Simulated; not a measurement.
Structure of liquid or glassy (it is in mid-quench) Li$_{29}$P$_{10}$O$_{35}$N$_{3}$ (periodic cell): The frame is taken from the quench, at a set temperature of 900 K (mean kinetic temperature of the ramp that ends there 954 K), run with the CHGNet potential and a short-range wall. O and N atoms were pushed apart under 1.9 Å during the dynamics, to hinder bonds among them. The volume is set by the preparation, not predicted. It is a model cell: composition and starting density were chosen by hand, and all elements were melted together. The stretch lasted under a few ps.

```yaml
crystal:
  lattice:
    - [9.40582, 0.00000, 0.00000]
    - [0.00000, 9.40582, 0.00000]
    - [0.00000, 0.00000, 9.40582]
  atoms:
    - { symbol: Li, position: [0.41417, 0.23040, 0.43581] }
    - { symbol: Li, position: [0.38865, 0.53542, 0.22449] }
    - { symbol: Li, position: [0.93317, 0.62238, 0.04960] }
    - { symbol: Li, position: [0.43936, 0.48602, 0.69043] }
    - { symbol: Li, position: [0.99476, 0.63271, 0.46449] }
    - { symbol: Li, position: [0.29910, 0.70541, 0.43701] }
    - { symbol: Li, position: [0.24222, 0.70253, 0.06442] }
    - { symbol: Li, position: [0.79390, 0.40358, 0.70125] }
    - { symbol: Li, position: [0.72668, 0.70981, 0.40388] }
    - { symbol: Li, position: [0.97438, 0.16393, 0.72307] }
    - { symbol: Li, position: [0.62348, 0.27572, 0.84516] }
    - { symbol: Li, position: [0.65617, 0.20074, 0.13656] }
    - { symbol: Li, position: [0.27989, 0.16113, 0.77737] }
    - { symbol: Li, position: [0.41734, 0.32543, 0.08751] }
    - { symbol: Li, position: [0.69583, 0.12294, 0.63158] }
    - { symbol: Li, position: [0.29682, 0.92075, 0.34311] }
    - { symbol: Li, position: [0.78185, 0.88061, 0.06093] }
    - { symbol: Li, position: [0.48481, 0.78692, 0.16742] }
    - { symbol: Li, position: [0.87602, 0.33271, 0.95214] }
    - { symbol: Li, position: [0.79413, 0.42659, 0.22292] }
    - { symbol: Li, position: [0.16505, 0.01932, 0.55168] }
    - { symbol: Li, position: [0.11718, 0.28519, 0.02994] }
    - { symbol: Li, position: [0.07126, 0.79555, 0.26352] }
    - { symbol: Li, position: [0.45406, 0.70161, 0.85174] }
    - { symbol: Li, position: [0.91958, 0.13639, 0.34048] }
    - { symbol: Li, position: [0.29499, 0.98154, 0.12146] }
    - { symbol: Li, position: [0.82278, 0.01622, 0.85669] }
    - { symbol: Li, position: [0.15754, 0.84609, 0.84247] }
    - { symbol: Li, position: [0.71904, 0.71683, 0.75359] }
    - { symbol: P, position: [0.10344, 0.45754, 0.23756] }
    - { symbol: P, position: [0.14800, 0.48778, 0.82722] }
    - { symbol: P, position: [0.56654, 0.45151, 0.43559] }
    - { symbol: P, position: [0.09407, 0.34252, 0.53590] }
    - { symbol: P, position: [0.64155, 0.56734, 0.00359] }
    - { symbol: P, position: [0.47330, 0.91156, 0.62294] }
    - { symbol: P, position: [0.49932, 0.01984, 0.90886] }
    - { symbol: P, position: [0.94269, 0.87628, 0.57914] }
    - { symbol: P, position: [0.60258, 0.01993, 0.32637] }
    - { symbol: P, position: [0.04805, 0.02705, 0.04055] }
    - { symbol: O, position: [0.26004, 0.61801, 0.82496] }
    - { symbol: O, position: [0.97801, 0.94344, 0.43673] }
    - { symbol: O, position: [0.06723, 0.81883, 0.65900] }
    - { symbol: O, position: [0.64490, 0.86809, 0.25938] }
    - { symbol: O, position: [0.51639, 0.37288, 0.28123] }
    - { symbol: O, position: [0.83351, 0.75525, 0.57062] }
    - { symbol: O, position: [0.99618, 0.51526, 0.88022] }
    - { symbol: O, position: [0.26909, 0.79138, 0.23560] }
    - { symbol: O, position: [0.02353, 0.60019, 0.24023] }
    - { symbol: O, position: [0.49816, 0.16918, 0.97815] }
    - { symbol: O, position: [0.58137, 0.97906, 0.50436] }
    - { symbol: O, position: [0.00379, 0.86891, 0.07320] }
    - { symbol: O, position: [0.73693, 0.69357, 0.01717] }
    - { symbol: O, position: [0.88664, 0.11076, 0.02692] }
    - { symbol: O, position: [0.71366, 0.42704, 0.04882] }
    - { symbol: O, position: [0.19149, 0.21799, 0.57907] }
    - { symbol: O, position: [0.31601, 0.90514, 0.56522] }
    - { symbol: O, position: [0.11113, 0.47077, 0.65372] }
    - { symbol: O, position: [0.46341, 0.08442, 0.29008] }
    - { symbol: O, position: [0.71297, 0.13049, 0.32478] }
    - { symbol: O, position: [0.93649, 0.31002, 0.52970] }
    - { symbol: O, position: [0.65287, 0.95825, 0.91038] }
    - { symbol: O, position: [0.72644, 0.50436, 0.41412] }
    - { symbol: O, position: [0.49112, 0.59270, 0.07848] }
    - { symbol: O, position: [0.46626, 0.57845, 0.45924] }
    - { symbol: O, position: [0.86917, 0.99140, 0.67080] }
    - { symbol: O, position: [0.55129, 0.35045, 0.55478] }
    - { symbol: O, position: [0.24564, 0.44284, 0.15071] }
    - { symbol: O, position: [0.78242, 0.23518, 0.77017] }
    - { symbol: O, position: [0.51847, 0.77083, 0.67181] }
    - { symbol: O, position: [0.97950, 0.36204, 0.16613] }
    - { symbol: O, position: [0.60433, 0.54212, 0.83436] }
    - { symbol: O, position: [0.15438, 0.10585, 0.13649] }
    - { symbol: O, position: [0.20620, 0.34633, 0.86211] }
    - { symbol: O, position: [0.39527, 0.89908, 0.97539] }
    - { symbol: N, position: [0.09265, 0.01920, 0.87888] }
    - { symbol: N, position: [0.45100, 0.04218, 0.74607] }
    - { symbol: N, position: [0.16653, 0.40267, 0.39328] }
```

Computed with PBE, scalar-relativistic without spin-orbit coupling (plane waves to 420 eV, PAW). Sampling: the zone centre alone; Fermi-Dirac width 0.1 eV; no spin polarisation.

Q: What static pressure (without the ions' kinetic part) does the frame have on this sampling and cutoff?

A: 1.10 GPa

Q: What forces act on the atoms?

A: 
```json
[
 {"atom": "Li1", "Fx": "-0.28", "Fy": "0.40", "Fz": "-0.27"},
 {"atom": "Li2", "Fx": "0.65", "Fy": "-0.13", "Fz": "1.34"},
 {"atom": "Li3", "Fx": "0.03", "Fy": "0.38", "Fz": "-0.26"},
 {"atom": "Li4", "Fx": "0.31", "Fy": "0.34", "Fz": "-0.31"},
 {"atom": "Li5", "Fx": "-0.40", "Fy": "-0.63", "Fz": "0.69"},
 {"atom": "Li6", "Fx": "0.62", "Fy": "-0.42", "Fz": "0.35"},
 {"atom": "Li7", "Fx": "0.16", "Fy": "-0.09", "Fz": "-0.08"},
 {"atom": "Li8", "Fx": "0.23", "Fy": "0.18", "Fz": "-1.04"},
 {"atom": "Li9", "Fx": "-0.49", "Fy": "0.14", "Fz": "0.30"},
 {"atom": "Li10", "Fx": "-0.62", "Fy": "-0.54", "Fz": "0.44"},
 {"atom": "Li11", "Fx": "-0.44", "Fy": "0.12", "Fz": "0.35"},
 {"atom": "Li12", "Fx": "0.30", "Fy": "0.31", "Fz": "-0.43"},
 {"atom": "Li13", "Fx": "-1.05", "Fy": "-0.20", "Fz": "0.12"},
 {"atom": "Li14", "Fx": "-0.29", "Fy": "0.09", "Fz": "0.48"},
 {"atom": "Li15", "Fx": "0.70", "Fy": "0.07", "Fz": "0.20"},
 {"atom": "Li16", "Fx": "0.63", "Fy": "2.04", "Fz": "1.62"},
 {"atom": "Li17", "Fx": "0.03", "Fy": "0.54", "Fz": "0.39"},
 {"atom": "Li18", "Fx": "-0.29", "Fy": "-0.06", "Fz": "-0.45"},
 {"atom": "Li19", "Fx": "-0.35", "Fy": "-0.84", "Fz": "-0.07"},
 {"atom": "Li20", "Fx": "0.18", "Fy": "-0.04", "Fz": "1.16"},
 {"atom": "Li21", "Fx": "-0.51", "Fy": "0.00", "Fz": "0.67"},
 {"atom": "Li22", "Fx": "0.27", "Fy": "-0.67", "Fz": "0.44"},
 {"atom": "Li23", "Fx": "-0.23", "Fy": "0.72", "Fz": "-0.83"},
 {"atom": "Li24", "Fx": "-0.48", "Fy": "0.21", "Fz": "0.19"},
 {"atom": "Li25", "Fx": "-0.02", "Fy": "-0.06", "Fz": "0.08"},
 {"atom": "Li26", "Fx": "0.44", "Fy": "-0.23", "Fz": "-0.36"},
 {"atom": "Li27", "Fx": "0.78", "Fy": "1.29", "Fz": "-0.24"},
 {"atom": "Li28", "Fx": "-0.06", "Fy": "-0.36", "Fz": "-1.06"},
 {"atom": "Li29", "Fx": "-0.17", "Fy": "0.33", "Fz": "-0.47"},
 {"atom": "P30", "Fx": "-0.06", "Fy": "-3.91", "Fz": "1.01"},
 {"atom": "P31", "Fx": "-0.25", "Fy": "3.23", "Fz": "-3.17"},
 {"atom": "P32", "Fx": "1.33", "Fy": "1.46", "Fz": "-5.90"},
 {"atom": "P33", "Fx": "0.61", "Fy": "0.60", "Fz": "-0.77"},
 {"atom": "P34", "Fx": "-3.16", "Fy": "-2.13", "Fz": "-1.95"},
 {"atom": "P35", "Fx": "-3.56", "Fy": "4.27", "Fz": "0.56"},
 {"atom": "P36", "Fx": "0.99", "Fy": "-3.10", "Fz": "-0.58"},
 {"atom": "P37", "Fx": "-2.49", "Fy": "1.32", "Fz": "3.39"},
 {"atom": "P38", "Fx": "0.76", "Fy": "-4.74", "Fz": "1.94"},
 {"atom": "P39", "Fx": "-3.77", "Fy": "0.75", "Fz": "-5.57"},
 {"atom": "O40", "Fx": "-1.62", "Fy": "-1.68", "Fz": "1.06"},
 {"atom": "O41", "Fx": "1.53", "Fy": "0.31", "Fz": "-2.61"},
 {"atom": "O42", "Fx": "2.09", "Fy": "-1.13", "Fz": "-0.49"},
 {"atom": "O43", "Fx": "-0.75", "Fy": "2.22", "Fz": "0.83"},
 {"atom": "O44", "Fx": "0.60", "Fy": "0.90", "Fz": "2.59"},
 {"atom": "O45", "Fx": "-0.91", "Fy": "-2.19", "Fz": "-1.58"},
 {"atom": "O46", "Fx": "0.30", "Fy": "0.44", "Fz": "1.27"},
 {"atom": "O47", "Fx": "0.73", "Fy": "-1.34", "Fz": "-0.04"},
 {"atom": "O48", "Fx": "0.00", "Fy": "1.99", "Fz": "0.74"},
 {"atom": "O49", "Fx": "-0.35", "Fy": "0.69", "Fz": "0.93"},
 {"atom": "O50", "Fx": "0.21", "Fy": "0.06", "Fz": "-0.08"},
 {"atom": "O51", "Fx": "-0.26", "Fy": "-1.65", "Fz": "2.44"},
 {"atom": "O52", "Fx": "1.50", "Fy": "0.70", "Fz": "0.17"},
 {"atom": "O53", "Fx": "1.35", "Fy": "-0.50", "Fz": "2.39"},
 {"atom": "O54", "Fx": "-0.17", "Fy": "-0.25", "Fz": "0.12"},
 {"atom": "O55", "Fx": "0.19", "Fy": "-0.82", "Fz": "0.74"},
 {"atom": "O56", "Fx": "1.79", "Fy": "-0.66", "Fz": "-2.32"},
 {"atom": "O57", "Fx": "0.42", "Fy": "0.38", "Fz": "-0.54"},
 {"atom": "O58", "Fx": "-3.04", "Fy": "-0.56", "Fz": "-0.97"},
 {"atom": "O59", "Fx": "2.32", "Fy": "1.14", "Fz": "-0.28"},
 {"atom": "O60", "Fx": "0.17", "Fy": "-0.51", "Fz": "-0.06"},
 {"atom": "O61", "Fx": "-1.09", "Fy": "-0.37", "Fz": "0.88"},
 {"atom": "O62", "Fx": "-1.32", "Fy": "-0.12", "Fz": "-0.32"},
 {"atom": "O63", "Fx": "1.89", "Fy": "0.58", "Fz": "-1.29"},
 {"atom": "O64", "Fx": "-0.75", "Fy": "0.70", "Fz": "-0.26"},
 {"atom": "O65", "Fx": "-0.35", "Fy": "0.37", "Fz": "-0.95"},
 {"atom": "O66", "Fx": "-0.72", "Fy": "-2.46", "Fz": "2.84"},
 {"atom": "O67", "Fx": "-2.08", "Fy": "0.77", "Fz": "-1.15"},
 {"atom": "O68", "Fx": "0.36", "Fy": "0.54", "Fz": "0.91"},
 {"atom": "O69", "Fx": "1.62", "Fy": "-1.89", "Fz": "1.07"},
 {"atom": "O70", "Fx": "1.66", "Fy": "0.54", "Fz": "0.69"},
 {"atom": "O71", "Fx": "0.27", "Fy": "0.46", "Fz": "1.26"},
 {"atom": "O72", "Fx": "-0.04", "Fy": "0.31", "Fz": "2.21"},
 {"atom": "O73", "Fx": "1.61", "Fy": "-1.89", "Fz": "1.07"},
 {"atom": "O74", "Fx": "1.44", "Fy": "0.90", "Fz": "0.18"},
 {"atom": "N75", "Fx": "1.40", "Fy": "2.29", "Fz": "-0.40"},
 {"atom": "N76", "Fx": "0.96", "Fy": "-0.36", "Fz": "-2.01"},
 {"atom": "N77", "Fx": "-1.00", "Fy": "1.49", "Fz": "-0.92"}
]
```
(forces in eV/Å)
